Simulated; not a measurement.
Start from CsPbCl$_{3}$ in the cubic perovskite structure (space group Pm-3m, No. 221; a = 5.736 Å). Axes: x, y, z lie along the cube axes.

It is then changed as follows: compressive biaxial strain of 1.09 % in the plane normal to [111], as in epitaxy on a mismatched substrate; the out-of-plane cell vector and the atoms relax.

Computed with PBE, without spin-orbit coupling.

**Question.** Give the band edges at the high-symmetry points of the new zone, measured from its valence-band maximum.

**Answer.** 
```
point  valence edge (eV)  conduction edge (eV)
-----  -----------------  --------------------
Γ                  -2.07                  3.64
T                   0.00                  2.15
H₂                 -0.01                  2.16
H₀                 -0.01                  2.16
L                  -1.46                  3.13
S₀                 -0.71                  2.67
S₂                 -0.71                  2.67
F                  -0.71                  2.67
```

The gap is 2.15 eV, direct at T.

With Pb present, leaving out spin-orbit coupling can change the band edges. Whether these cells are dynamically stable was not tested. Many cubic perovskites are stable only at high temperature; tilts and polar distortions were not tested. This is not the structure that CsPbCl3 has at room temperature and ambient pressure. k-point labels follow each cell's own Brillouin zone.
